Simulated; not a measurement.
Start of a relaxation of a one-dimensional LiH body, 2 atoms a period:

```xyz
2
Lattice="11.0000 0.0000 0.0000 0.0000 11.0000 0.0000 0.0000 0.0000 3.4000" Properties=species:S:1:pos:R:3 pbc="T T T"
Li     5.5000     5.5000     0.0000
H      5.5000     5.5000     1.7000
```

Computed with PBE (plane waves to 420 eV, PAW). Mesh 1×1×90. No spin polarisation. It repeats along c; a and b span vacuum. A hypothetical model. Fermi–Dirac width 0.02 eV. The period is free; the symmetry of the start keeps the chain straight and evenly spaced, so buckling or pairing isn't tested.

### Question
What does it relax into, and how much energy is released?

### Answer
The free energy falls by 0.003 eV a period.

```xyz
2
Lattice="11.0000 0.0000 0.0000 0.0000 11.0000 0.0000 0.0000 0.0000 3.3459" Properties=species:S:1:pos:R:3 pbc="T T T"
Li     5.5000     5.5000     0.0000
H      5.5000     5.5000     1.6730
```
